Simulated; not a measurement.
The reference is Mo in the bcc (W type) structure (space group Im-3m, No. 229).

```
Mo
1.0
   -1.58037     1.58037     1.58037
    1.58037    -1.58037     1.58037
    1.58037     1.58037    -1.58037
Mo
1
Cartesian
  0.00000   0.00000   0.00000
```

The other end (x = 1) is Cr in the bcc (W type) structure (space group Im-3m, No. 229; non-magnetic): 11.55 Å³/atom, gap zero.

All numbers come from DFT with PBE, PAW potentials and a 420 eV plane-wave cutoff, no SOC.

Cr replaces a fraction x of Mo; each row is one arrangement (x, atoms in the cell, starting space group or random), fully relaxed.

One change was made to it. Results:

The mixing energy amounts to +0.07 eV/atom (to 0.01 eV only: unlike meshes or grids); the shortest interatomic distance decreases by 0.058 Å (2.737 Å → 2.679 Å); the deviation of the volume from the linear (Vegard-type) interpolation is +0.8 %.

Question: Name the change that was made.
A) x(Cr) = 0.25, 4 atoms, R-3m
B) x(Cr) = 0.333, 3 atoms, P-3m1
C) x(Cr) = 0.75, 4 atoms, Immm
D) x(Cr) = 0.5, 4 atoms, Fd-3m

Answer: A, x(Cr) = 0.25, 4 atoms, R-3m. For comparison, the shortest interatomic distance in the other runs: x(Cr) = 0.5, 4 atoms, Fd-3m gives 2.616 Å; x(Cr) = 0.75, 4 atoms, Immm gives 2.523 Å; x(Cr) = 0.333, 3 atoms, P-3m1 gives 2.655 Å.

Each cell is one ordered arrangement of few atoms, which overstates ordering effects compared with a random alloy. Stability against distortions was not tested. Seeded moments were not kept for x(Cr) = 0.25, 4 atoms, R-3m, Mo → Cr, x(Cr) = 0.5, 4 atoms, Fd-3m and x(Cr) = 0.75, 4 atoms, Immm and more. The final runs are not spin-polarised. Real Cr is antiferromagnetic at low temperature and ambient pressure, an order that this cell doesn't hold.
